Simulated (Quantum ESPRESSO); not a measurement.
## Quantum ESPRESSO run on Ca (Fm-3m, 1 atom in the cell): self-consistent single point

Method of the run: PBE, SSSP 1.1.2 precision (PBE) pseudopotentials (plane waves; Quantum ESPRESSO 7.5).

Input as run:

```fortran
&control
   calculation = 'scf'
   prefix = 'pwscf'
   outdir = './work'
   pseudo_dir = './'
   verbosity = 'high'
   tprnfor = .true.
   tstress = .true.
/
&system
   ibrav = 2
   A = 5.4591500000
   nat = 1
   ntyp = 1
   ecutwfc = 50
   ecutrho = 400
   occupations = 'smearing'
   smearing = 'marzari-vanderbilt'
   degauss = 0.0073499
/
&electrons
   conv_thr = 1.0d-9
   mixing_beta = 0.4
/
ATOMIC_SPECIES
Ca    40.0780  Ca_pbe_v1.uspp.F.UPF
ATOMIC_POSITIONS crystal
Ca    0.0000000000    0.0000000000    0.0000000000
K_POINTS automatic
7 7 7  0 0 0
```

The program printed (abridged):

```
     G-vector sticks info
     --------------------
     sticks:   dense  smooth     PW     G-vecs:    dense   smooth      PW
     Sum        1483     745    223                37117    13323    2229

     bravais-lattice index     =            2
     lattice parameter (alat)  =      10.3163  a.u.
     unit-cell volume          =     274.4806 (a.u.)^3
     number of atoms/cell      =            1
     number of atomic types    =            1
     number of electrons       =        10.00
     number of Kohn-Sham states=            9
     kinetic-energy cutoff     =      50.0000  Ry
     charge density cutoff     =     400.0000  Ry
     scf convergence threshold =      1.0E-09
     mixing beta               =       0.4000
     number of iterations used =            8  plain     mixing
     Exchange-correlation= SLA  PW   PBE  PBE
                           (   1   4   3   4   0   0   0)

     crystal axes: (cart. coord. in units of alat)
               a(1) = (  -0.500000   0.000000   0.500000 )
               a(2) = (   0.000000   0.500000   0.500000 )
               a(3) = (  -0.500000   0.500000   0.000000 )

     reciprocal axes: (cart. coord. in units 2 pi/alat)
               b(1) = ( -1.000000 -1.000000  1.000000 )
               b(2) = (  1.000000  1.000000  1.000000 )
               b(3) = ( -1.000000  1.000000 -1.000000 )

     ./Ca_pbe_v1.uspp.F.UPF
     Pseudo is Ultrasoft + core correction, Zval = 10.0
     Using radial grid of  845 points,  6 beta functions with:
     Q(r) pseudized with  8 coefficients,  rinner =    1.500   1.500   1.500
                                                       1.500   1.500

     atomic species   valence    mass     pseudopotential
     Ca               10.00    40.07800     Ca( 1.00)

     48 Sym. Ops., with inversion, found

     point group O_h (m-3m)
     there are 10 classes
   Cartesian axes

     site n.     atom                  positions (alat units)
         1        Ca     tau(   1) = (   0.0000000   0.0000000   0.0000000  )

   Crystallographic axes

     site n.     atom                  positions (cryst. coord.)
         1        Ca     tau(   1) = (  0.0000000  0.0000000  0.0000000  )

     number of k points=    20  Marzari-Vanderbilt smearing, width (Ry)=  0.0073
                       cart. coord. in units 2pi/alat
        k(    1) = (   0.0000000   0.0000000   0.0000000), wk =   0.0058309
        k(    2) = (  -0.1428571   0.1428571  -0.1428571), wk =   0.0466472
        k(    3) = (  -0.2857143   0.2857143  -0.2857143), wk =   0.0466472
   [... 17 lines left out ...]

     Dense  grid:    37117 G-vectors     FFT dimensions: (  48,  48,  48)

     Smooth grid:    13323 G-vectors     FFT dimensions: (  36,  36,  36)

     Initial potential from superposition of free atoms

     starting charge       9.9945, renormalised to      10.0000

     Self-consistent Calculation

     iteration #  1     ecut=    50.00 Ry     beta= 0.40
     Davidson diagonalization with overlap

---- Real-time Memory Report at c_bands before calling an iterative solver
           163 MiB given to the printing process from OS
            28 MiB allocation reported by mallinfo(arena+hblkhd)
------------------
     ethr =  1.00E-02,  avg # of iterations =  2.6

     Threshold (ethr) on eigenvalues was too large:
     Diagonalizing with lowered threshold

     Davidson diagonalization with overlap

---- Real-time Memory Report at c_bands before calling an iterative solver
           168 MiB given to the printing process from OS
            37 MiB allocation reported by mallinfo(arena+hblkhd)
------------------
     ethr =  2.28E-05,  avg # of iterations =  4.6

     total energy              =     -74.92492648 Ry
     estimated scf accuracy    <       0.00163074 Ry

     iteration #  2     ecut=    50.00 Ry     beta= 0.40
     Davidson diagonalization with overlap

---- Real-time Memory Report at c_bands before calling an iterative solver
           175 MiB given to the printing process from OS
            44 MiB allocation reported by mallinfo(arena+hblkhd)
------------------
     ethr =  1.63E-05,  avg # of iterations =  1.1

     total energy              =     -74.92512563 Ry
     estimated scf accuracy    <       0.00051415 Ry

     iteration #  3     ecut=    50.00 Ry     beta= 0.40
     Davidson diagonalization with overlap

---- Real-time Memory Report at c_bands before calling an iterative solver
           176 MiB given to the printing process from OS
            44 MiB allocation reported by mallinfo(arena+hblkhd)
------------------
     ethr =  5.14E-06,  avg # of iterations =  2.2

     total energy              =     -74.92515941 Ry
     estimated scf accuracy    <       0.00003133 Ry

   [... 2 blocks of this kind left out ...]

     iteration #  6     ecut=    50.00 Ry     beta= 0.40
     Davidson diagonalization with overlap

---- Real-time Memory Report at c_bands before calling an iterative solver
           178 MiB given to the printing process from OS
            46 MiB allocation reported by mallinfo(arena+hblkhd)
------------------
     ethr =  3.31E-10,  avg # of iterations =  2.1

     total energy              =     -74.92516310 Ry
     estimated scf accuracy    <          1.5E-09 Ry

     iteration #  7     ecut=    50.00 Ry     beta= 0.40
     Davidson diagonalization with overlap

---- Real-time Memory Report at c_bands before calling an iterative solver
           178 MiB given to the printing process from OS
            46 MiB allocation reported by mallinfo(arena+hblkhd)
------------------
     ethr =  1.48E-11,  avg # of iterations =  2.2

     End of self-consistent calculation

          k = 0.0000 0.0000 0.0000 (  1639 PWs)   bands (ev):

   -36.7002 -17.6081 -17.6081 -17.6081   1.1820   7.6450   7.6450   7.6450
     8.7574

     occupation numbers
     1.0000   1.0000   1.0000   1.0000   1.0000   0.0000   0.0000   0.0000
     0.0000

          k =-0.1429 0.1429-0.1429 (  1627 PWs)   bands (ev):

   -36.6972 -17.6381 -17.6122 -17.6122   1.5371   7.2814   7.7595   7.7595
     8.6700

     occupation numbers
     1.0000   1.0000   1.0000   1.0000   1.0000   0.0000   0.0000   0.0000
     0.0000

   [... 18 blocks of this kind left out ...]

     the Fermi energy is     5.2910 ev

!    total energy              =     -74.92516310 Ry
     estimated scf accuracy    <          2.5E-10 Ry
     smearing contrib. (-TS)   =      -0.00000776 Ry
     internal energy E=F+TS    =     -74.92515534 Ry

     The total energy is F=E-TS. E is the sum of the following terms:
     one-electron contribution =     -38.31079464 Ry
     hartree contribution      =      19.62291762 Ry
     xc contribution           =     -11.79437924 Ry
     ewald contribution        =     -44.44289907 Ry

     convergence has been achieved in   7 iterations

     Forces acting on atoms (cartesian axes, Ry/au):

     atom    1 type  1   force =     0.00000000    0.00000000    0.00000000

     Total force =     0.000000     Total SCF correction =     0.000000

          total   stress  (Ry/bohr**3)                   (kbar)     P=        7.48
   0.00005085  -0.00000000  -0.00000000            7.48       -0.00       -0.00
  -0.00000000   0.00005085   0.00000000           -0.00        7.48        0.00
  -0.00000000   0.00000000   0.00005085           -0.00        0.00        7.48

   JOB DONE.
```

The run converged in 7 iterations.

The starting cell comes from a database of computed structures (which also holds hypothetical and non-ambient phases and stackings), without a prior relaxation at this level. Its lattice was rescaled by a random factor within 2.5 % of one.
